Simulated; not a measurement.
**MgSe: response to strain**

The reference is MgSe in the rock salt structure (space group Fm-3m, No. 225; a = 5.4724 Å). Axes: x, y, z lie along the cube axes.

Strains are applied to the cell and any free atomic positions relax; under biaxial strain the out-of-plane vector relaxes too.

Method: r2SCAN/PAW, without spin-orbit coupling.

Notes on the quantities. energy relative to the base: free energy F.

```csv
change,band gap,energy relative to the base,shortest interatomic distance,hole mass
base,2.48 eV,0 meV/atom,273.6 pm,–
"biaxial strain −3.00 %, plane normal [001], relaxed out of plane",2.34 eV,+18 meV/atom,265.4 pm,"0.19 mₑ out of plane, 0.81 mₑ in plane (at Γ)"
"biaxial strain −2.50 %, plane normal [001], relaxed out of plane",?,+12 meV/atom,266.8 pm,"0.19 mₑ out of plane, 0.80 mₑ in plane (at Γ)"
"biaxial strain −2.00 %, plane normal [001], relaxed out of plane",2.38 eV,+7.7 meV/atom,268.1 pm,"0.19 mₑ out of plane, 0.80 mₑ in plane (at Γ)"
"biaxial strain −1.50 %, plane normal [001], relaxed out of plane",2.40 eV,+4.2 meV/atom,269.5 pm,"0.19 mₑ out of plane, 0.79 mₑ in plane (at Γ)"
"biaxial strain −1.00 %, plane normal [001], relaxed out of plane",2.43 eV,+1.8 meV/atom,270.9 pm,"0.20 mₑ out of plane, 0.79 mₑ in plane (at Γ)"
"biaxial strain −0.50 %, plane normal [001], relaxed out of plane",2.45 eV,+0.4 meV/atom,272.3 pm,"0.20 mₑ out of plane, 0.79 mₑ in plane (at Γ)"
```

Problem. Complete the table.

Solution. 
- biaxial strain −2.50 %, plane normal [001], relaxed out of plane, band gap: 2.36 eV

Effective masses come from finite differences of ±0.01 Å⁻¹. Whether these cells are dynamically stable was not tested.
